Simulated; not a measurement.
## Co on monolayer 1H WS2, one in a 3x3 cell, started at the site 'bridge S-S (span 3.2 Å)'

Host crystal: monolayer 1H WS2, with a band gap (PBE, scalar-relativistic without spin-orbit coupling).

All values below come from PBE (plane waves to 420 eV, PAW).

Slab: 28 atoms; k 2x2x1, smearing 0.01 eV, dipole-corrected; 1 atoms held, the rest relaxed; no symmetry held; spin-polarised, ending with about 1.0 μB a cell; orders that need a larger cell were not tried, no spin-orbit, no U, no dispersion correction. At the end it is bonded to 3 S + W. In PBE it is, or lies within 0.03 eV of, the lowest of the starts that converged.

```json
{
 "adsorption energy against an atom of hcp Co, ferromagnetic": "2.64 eV",
 "change_of_the_step_from_the_bottom_to_the_top_vacuum_level_against_the_clean_slab": "-0.48 eV",
 "energy_released_by_relaxation": "1.37 eV",
 "height of the binding atom over the mean of the host atoms within 0.3 Å of the top one": "0.959 Å",
 "magnetic_moment_of_the_cell": "1.00 μB",
 "nearest_host_atoms_of_the_binding_atom": "S at 2.10 Å, S at 2.10 Å, S at 2.15 Å",
 "largest_move_of_a_host_atom": "0.11 Å",
 "note": "in the relaxation the adsorbate left its starting site by 0.9 Å",
 "cost": "around 30 core-minutes (rough)"
}
```

A negative adsorption energy means that the adsorbate is more stable on the surface than in its reference.
